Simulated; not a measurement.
## A computed series for Li: response to strain

The reference is Li in the bcc (W type) structure (space group Im-3m, No. 229; a = 3.435 Å; relaxed with 0.1 eV smearing). Axes: x, y, z lie along the cube axes.

Strains are applied to the cell and any free atomic positions relax; under biaxial strain the out-of-plane vector relaxes too.

Computed with Kohn–Sham DFT with the PBE functional, run with PAW and 420 eV plane waves, scalar-relativistic without spin-orbit coupling.

Notes on the quantities. energy relative to the base: free energy F.

```tsv
case	volume per atom	energy relative to the base	space group
base	20.27 Å³	0 meV/atom	Im-3m (No. 229)
biaxial strain −1.28 %, plane normal [001], relaxed out of plane	20.24 Å³	+0.1 meV/atom	I4/mmm (No. 139)
isotropic strain −0.91 %	19.72 Å³	+0.7 meV/atom	Im-3m (No. 229)
uniaxial strain ε_xx = +1.25 %	20.52 Å³	+0.1 meV/atom	I4/mmm (No. 139)
uniaxial strain ε_yy = +0.69 %	20.41 Å³	0.0 meV/atom	I4/mmm (No. 139)
tensor shear ε_xy = +0.42 %	20.27 Å³	0.0 meV/atom	Fmmm (No. 69)
```

Stability against distortions was not tested.
